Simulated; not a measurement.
Defect: interstitial H in spinel MgAl2O4 with all lengths changed by -1 %, charge state +1. Computed with PBE, PAW (plane waves to 420 eV).

Settings: 56 host sites, the strained lattice (strain from the relaxed PBE one, atoms relaxed), a 2×2×2 k-point mesh shifted by half a step, smearing 0.01 eV, spin-restricted, no image-charge correction. No zero-point or tunnelling terms. The charge state is imposed; whether it is stable for some Fermi level was not computed. Sites that were not tried may lie lower.

A. H moves alone to another site (a rearrangement that moves the defect's centre by under 1 Å); the atom moves 0.66 Å along (-0.06, 0.01, -0.06) of the unit cell; the moving atom starts with neighbours Al at 1.97; Mg at 2.09; O at 1.00, O at 1.77 Å and ends with Al at 1.97; Mg at 2.09; O at 1.00, O at 1.77 Å; saddle order not checked, on a symmetry element.
B. H moves alone to another site; the atom moves 1.47 Å along (0.13, 0.13, 0.00) of the unit cell; the moving atom starts with neighbours Al at 1.97; Mg at 2.09; O at 1.00, O at 1.77 Å and ends with Al at 1.97; Mg at 2.09; O at 1.00, O at 1.77 Å; saddle order not checked, on a symmetry element.

A band can be held on a symmetry element, so unchecked saddle points there may be too high.

Question: Put the candidates in order of forward barrier, lowest first, for PBE, PAW.

Answer: B (0.11 eV), A (0.24 eV)
